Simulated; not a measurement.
**PbS: S on a Pb site (antisite), symmetric start**

Take an 8-atom supercell of PbS in the rock salt structure (space group Fm-3m, No. 225; a = 6.009 Å) at its relaxed geometry as the base.

The change: a neutral S on a Pb site (antisite), symmetric start, atoms relaxed at fixed cell.

Computed with PBE, PAW, 420 eV (no spin-orbit coupling). k-mesh 4×4×4 (Γ-centred); smearing 0.01 eV (Fermi–Dirac).

- Pressure: -2.9 GPa (base 0.1 GPa)
- Energy gained by relaxation: 0.00 eV
- Largest displacement of a host atom from its site in the perfect cell: 0.00 Å
- Mean distance from the defect site to its nearest host atoms: 300 pm (base 300 pm)

Other magnetic orders, which the real material may have, were not ruled out. The cell is small, so the values are those of an ordered compound at a high defect concentration; dilute-limit values will differ. The mesh was chosen for an insulator and is coarse for the gapless case. The defect started on the symmetric site and kept its symmetry, which in this small cell fixes every atom in place: the zero relaxation and unchanged distance are forced, and don't show that the antisite leaves its surroundings undistorted. It may sit on a saddle. The defect cell is spin-polarised and ends with 0.6 μB, a fractional moment that hangs on the mesh and smearing.
